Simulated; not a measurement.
## Point defect Ru vacancy + Mo on the Ru site (V_Ru+Mo_Ru) in hcp Ru

These are PBE, PAW (plane waves to 420 eV) values and carry that method's errors. Details: 48-site cell; 4×4×4 shifted k-points; start: the Ru site; Ru 2.72 Å away; finite-size errors of tenths of an eV; the relaxation kept the symmetry of the starting site; relaxed from one start, so a lower configuration may exist; flagged in the runs: a host that isn't quite at rest in this cell.

Neighbours after relaxation, in Å: of the emptied site: Ru 2.63, Ru 2.63, Ru 2.63, Ru 2.63, Ru 2.65, Ru 2.65, Mo 2.67, Ru 2.70 (the shell may go on); of the Mo atom: Ru 2.65, Ru 2.65, Ru 2.68, Ru 2.68, Ru 2.69, Ru 2.69, Ru 2.69, Ru 2.73 (the shell may go on).

Formation energies E_f are those of the neutral cell. Chemical conditions: host crystal and elements as references (Δμ(Ru) = 0.00 eV, Δμ(Mo) = 0.00 eV; Mo taken from its element, since no compound that bounds it was computed at this level; only phases computed here count, gases as isolated molecules at 0 K). Reference phases: Mo: bcc Mo, Ru: hcp Ru.

```tsv
charge	moment (μB)	largest move off a lattice site (Å)	E_f, host crystal and elements as references (eV)
0	not spin-polarised	0.06	2.52
```

Flagged in the runs: a host that isn't quite at rest in this cell.

All states together cost roughly 24 core-minutes.
